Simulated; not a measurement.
The structure below was relaxed with r2SCAN, PAW, 500 eV (no SOC).

```
Hf3ZrO8
1.0
    3.58222     0.00000     0.00000
    0.00000     3.58222     0.00000
    0.00000     0.00000    10.13253
Hf Zr O
3 1 8
Direct
  0.00000   0.00000   0.74950
  0.50000   0.50000   0.50000
  0.00000   0.00000   0.25050
  0.50000   0.50000   0.00000
  0.50000   0.00000   0.62473
  0.00000   0.50000   0.37527
  0.50000   0.00000   0.12602
  0.00000   0.50000   0.87398
  0.50000   0.00000   0.37527
  0.00000   0.50000   0.12602
  0.50000   0.00000   0.87398
  0.00000   0.50000   0.62473
```

Task: Find the space group and the Wyckoff positions.

Result: Space group P4/mmm (No. 123); a = b = 3.582 Å, c = 10.133 Å, α = β = γ = 90.00°

| atom | site | symmetry | x | y | z |
|---|---|---|---|---|---|
| Hf | 2g | 4mm | 0.0000 | 0.0000 | 0.2505 |
| Hf | 1d | 4/mmm | 0.5000 | 0.5000 | 0.5000 |
| Zr | 1c | 4/mmm | 0.5000 | 0.5000 | 0.0000 |
| O | 4i | 2mm. | 0.0000 | 0.5000 | 0.3753 |
| O | 4i | 2mm. | 0.0000 | 0.5000 | 0.1260 |

These are small ordered cells, not random alloys; other orderings at the same x differ. No phonon test of stability was made. The cell was made from HfO2 by this change: x(Zr) = 0.25, 12 atoms, P4/mmm.
